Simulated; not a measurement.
What uniaxial strain ε_xx = −1.20 % does to HgSe

The parent structure is HgSe in the zinc blende structure (space group F-43m, No. 216; a = 6.183 Å). Axes: x, y, z lie along the cube axes.

The change: the cell is compressed by 1.20 % along x with no lateral relaxation, atoms relaxed at fixed cell.

Calculations: unnamed code, r2SCAN, PAW, cutoff 500 eV, no SOC. Settings: 9×9×9 k-points, 0.05 eV Fermi–Dirac smearing.

The volume per atom drops by 0.35 Å³ to 29.20 Å³ and the shortest interatomic distance drops by 1.1 pm to 266.7 pm. The energy grows by 0.8 meV/atom and the pressure (mean of the normal stresses, compression positive) goes from zero to 0.6 GPa. The band gap remains zero and the valley order (the lowest conduction-band minima on the path, energy above the VBM, named in the base's zone) amounts to Γ 0.03 eV; L along [1-1-1] 1.42 eV. The stress (xx, yy, zz, yz, xz, xy; compression positive) comes out as (0.7, 0.6, 0.6, 0.0, 0.0, 0.0) GPa (rough).

Cost of the whole job for the changed cell (relaxation, final SCF and bands): very roughly 30 core-seconds.

Without a gap, meshes like the base's 9×9×9 leave anisotropic stresses uncertain by several tenths of a GPa, and small strain energies with them. Spin-orbit coupling, missing from the scalar runs, can matter with Hg. Whether these cells are dynamically stable was not tested. All final runs are without spin polarisation. Gaps under 0.05 eV, about the width of the smearing, are given as zero. The zero or small gap of HgSe can change with the level of theory.
